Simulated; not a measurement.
Surface: Si(111) 1x1 surface, 6 top atoms, 3 bilayers, bottom bilayer H-capped and fixed, every top atom capped by H; cell 11.5 x 6.6 Å; one H replaced by OH; about 7 Å thick over the host's atoms, 18 atoms held. All values below come from PBE-D3(BJ) (plane waves to 420 eV, PAW). k mesh 1 x 2 x 1. The slab states were run without spin polarisation. A thicker slab, a larger cell or a denser mesh can move such energies by a tenth of an eV or more. No zero-point or entropy terms are included. Each state was relaxed from one prepared geometry.

End state of this step: TMA, bound to one O-H group, takes the H of a neighbouring group, which it binds too. Atoms near the product:

| atom | x (Å) | y (Å) | z (Å) |
|---|---|---|---|
| Si(0) | 0.033 | 0.032 | 9.529 |
| Si(1) | 2.002 | 3.319 | 9.681 |
| H(14) | 0.022 | 0.083 | 11.032 |
| H(15) | 0.040 | 3.548 | 12.834 |
| H(46) | -1.951 | 3.308 | 11.045 |
| Al(a0) | 3.246 | 3.442 | 11.889 |
| C(a1) | 3.620 | 1.894 | 13.054 |
| H(a2) | 4.111 | 2.272 | 13.967 |
| H(a3) | 2.703 | 1.387 | 13.382 |
| H(a4) | 4.264 | 1.118 | 12.620 |
| C(a5) | -0.200 | 2.605 | 13.338 |
| H(a6) | 0.397 | 2.515 | 14.252 |
| H(a7) | -1.266 | 2.592 | 13.593 |
| H(a8) | 0.024 | 1.767 | 12.669 |
| C(a9) | 2.798 | 5.076 | 12.887 |
| H(a10) | 2.182 | 4.763 | 13.745 |
| H(a11) | 3.684 | 5.580 | 13.300 |
| H(a12) | 2.225 | 5.825 | 12.326 |

What energy does it take to move CH4 into the gas, one a cell, with the surface relaxed behind it, and what are its closest contacts before it leaves?

0.17 eV. Its closest contacts to the rest of the cell: H(a8)...H(14) 2.35 Å, H(15)...H(a10) 2.63 Å, H(15)...H(46) 2.69 Å.

Here TMA is trimethylaluminium monomer, Al(CH3)3.
